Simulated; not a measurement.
Results of LDA (plane waves, PAW) for Ti₂N (P4₂/mnm, No. 136, 6 atoms in the cell; start mp-8282).

Settings: plane-wave cutoff 520 eV, 12×12×18 k mesh (along the axes of the cell as run), Fermi–Dirac smearing 0.05 eV, no spin polarisation, scalar-relativistic PAW data made under PBE.

Cell (relaxed at this level):

```xyz
6
Lattice="4.8619 0.0000 0.0000 0.0000 4.8619 0.0000 0.0000 0.0000 2.9792" Properties=species:S:1:pos:R:3 pbc="T T T"
Ti     3.8752     0.9867     1.4896
Ti     0.9867     3.8752     1.4896
Ti     1.4442     1.4442     0.0000
Ti     3.4177     3.4177     0.0000
N      2.4310     2.4310     1.4896
N      0.0000     0.0000     0.0000
```

Task: Estimate the bulk modulus that the calculation returns.

Result: 
- bulk modulus: 233 GPa

Note: the run has no spin polarisation, so it can have missed a magnetic state; the bulk modulus is −V dP/dV from two relaxed cells at ±2 % in volume; the relaxation could not lower the start's symmetry, so the cell can be a saddle point above a distorted one.

Computing time: roughly 5 core-minutes.

A start named mp-… is a Materials Project structure, which need not be a measured phase.

The program is a code for electronic structure.
